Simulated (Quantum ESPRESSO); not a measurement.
Quantum ESPRESSO is run on CuInS2 (I-42d, 8 atoms in the cell), and the run fails. The aim is a self-consistent single point with DFT, PBE, plane waves, PSlibrary PAW (PBE) pseudopotentials.

Cell that was meant: a = 6.6601 Å, b = 6.6601 Å, c = 6.6601 Å, α = 132.09°, β = 132.09°, γ = 70.09°.

Part of the input:

```fortran
/
&electrons
 conv_thr = 1e-10
 electron_maxstep = 3
 mixing_beta = 0.4
/
ATOMIC_SPECIES
```

Log, with long lists cut:

```
     Self-consistent Calculation

     iteration #  1     ecut=    50.00 Ry     beta= 0.40

     Threshold (ethr) on eigenvalues was too large:
     Diagonalizing with lowered threshold

     total energy              =   -1513.07795557 Ry
     estimated scf accuracy    <       0.34549610 Ry

     iteration #  2     ecut=    50.00 Ry     beta= 0.40

     total energy              =   -1513.12653895 Ry
     estimated scf accuracy    <       0.07154815 Ry

     iteration #  3     ecut=    50.00 Ry     beta= 0.40

     total energy              =   -1513.13977828 Ry
     estimated scf accuracy    <       0.04348892 Ry
     End of self-consistent calculation

     convergence NOT achieved after   3 iterations: stopping

   JOB DONE.
```

Q: What is wrong, and how is it fixed?

A: The fault is an iteration limit that is too low. The loop is cut before its threshold is met, so whatever is printed at the end is not self-consistent. To fix it, raise the limit, or leave it to the default. The run ended unconverged after 3 iterations.

An input that runs soundly differs in these lines (not the only fix; some lines may just follow from the change or write a value another way):
```diff
- electron_maxstep = 3
```

With that input, the run converged in 14 iterations: free energy E − TS -20587.3876 eV; top of the valence band (on the code's own zero) 8.36 eV; gap on the k-point mesh 0.38 eV; pressure 7.67 GPa; largest force (vector length) 0.869 eV/Å (DFT, PBE, plane waves, PSlibrary PAW (PBE) pseudopotentials).

On the sound input: the starting cell has typed, rounded lattice constants, without a prior relaxation at this level. Its lattice was rescaled by a random factor within 2.5 % of one. With a pressure of about 8 GPa the cell is away from its equilibrium volume at this level.
